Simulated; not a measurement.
**How far PBE and PBEsol part for SiC, pressure −1 GPa**

The reference is SiC (space group P6_3mc, No. 186; a = 3.094 Å, c = 10.129 Å).

(Cell as relaxed with PBE.)

Levels (PAW, earlier PAW set): PBE (420 eV, no spin-orbit coupling); PBEsol (420 eV, spin-orbit coupling left out).

Each level relaxes its own structure.

```tsv
base	PBE	PBEsol
volume per atom	10.50 Å³	10.33 Å³
lattice parameter a	309.4 pm	307.8 pm
band gap	2.22 eV	2.12 eV
```

It is then changed as follows: a negative pressure, −1 GPa.

```csv
quantity,PBE,PBEsol
volume per atom,10.55 Å³,?
smallest direct gap,3.34 eV,?
gap character,"indirect, Γ → M",?
```

Question: Given the PBE results, estimate those of PBEsol.

Answer: 
- volume per atom, PBEsol: 10.38 Å³
- smallest direct gap, PBEsol: 3.24 eV
- gap character, PBEsol: indirect, Γ → M

PBE's volume per atom lies 0.17 Å³ above PBEsol's (1.6 %); PBE's smallest direct gap lies 0.10 eV above PBEsol's; the two agree on the gap character. Neither level is exact; PBEsol is the comparison here, not a measurement.

Load acts through the strain it causes; cell and atoms are relaxed under it. Stability against distortions was not tested.
